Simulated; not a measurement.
Start of a relaxation of (GaP)8/(InP)4 zinc blende (111) superlattice on GaP:

```
CELL_PARAMETERS angstrom
      3.89351     0.00000     0.00000
     -1.94675     3.37188     0.00000
      0.00000     0.00000    39.91110
ATOMIC_POSITIONS crystal
  Ga 0.00000 0.00000 0.00000
  P  0.00000 0.00000 0.05974
  Ga 0.33333 0.66667 0.07965
  P  0.33333 0.66667 0.13938
  Ga 0.66667 0.33333 0.15929
  P  0.66667 0.33333 0.21903
  Ga 0.00000 0.00000 0.23894
  P  0.00000 0.00000 0.29868
  Ga 0.33333 0.66667 0.31859
  P  0.33333 0.66667 0.37832
  Ga 0.66667 0.33333 0.39824
  P  0.66667 0.33333 0.45797
  Ga 0.00000 0.00000 0.47788
  P  0.00000 0.00000 0.53762
  Ga 0.33333 0.66667 0.55753
  P  0.33333 0.66667 0.61727
  In 0.66667 0.33333 0.63994
  P  0.66667 0.33333 0.70797
  In 0.00000 0.00000 0.73065
  P  0.00000 0.00000 0.79868
  In 0.33333 0.66667 0.82135
  P  0.33333 0.66667 0.88938
  In 0.66667 0.33333 0.91206
  P  0.66667 0.33333 0.98009
```

Method: PBE (plane waves to 420 eV, PAW). Spin–orbit coupling is left out. Its k-point mesh 9×9×1, Fermi–Dirac width 0.01 eV.

Held fixed: cell quantities a, b, angles; free forces relaxed under 0.02 eV/Å.

Problem. What does it relax into, and how much energy is released?

Solution. The energy falls by 0.479 eV, and the end has space group P3m1, which the start had and the run cannot lower.

```
CELL_PARAMETERS angstrom
      3.89351     0.00000     0.00000
     -1.94675     3.37188     0.00000
      0.00000     0.00000    39.84557
ATOMIC_POSITIONS crystal
  Ga 0.00000 0.00000 0.99904
  P  0.00000 0.00000 0.05888
  Ga 0.33333 0.66667 0.07884
  P  0.33333 0.66667 0.13865
  Ga 0.66667 0.33333 0.15862
  P  0.66667 0.33333 0.21843
  Ga 0.00000 0.00000 0.23840
  P  0.00000 0.00000 0.29820
  Ga 0.33333 0.66667 0.31818
  P  0.33333 0.66667 0.37798
  Ga 0.66667 0.33333 0.39795
  P  0.66667 0.33333 0.45776
  Ga 0.00000 0.00000 0.47775
  P  0.00000 0.00000 0.53757
  Ga 0.33333 0.66667 0.55748
  P  0.33333 0.66667 0.61694
  In 0.66667 0.33333 0.64329
  P  0.66667 0.33333 0.70718
  In 0.00000 0.00000 0.73370
  P  0.00000 0.00000 0.79762
  In 0.33333 0.66667 0.82414
  P  0.33333 0.66667 0.88806
  In 0.66667 0.33333 0.91460
  P  0.66667 0.33333 0.97900
```
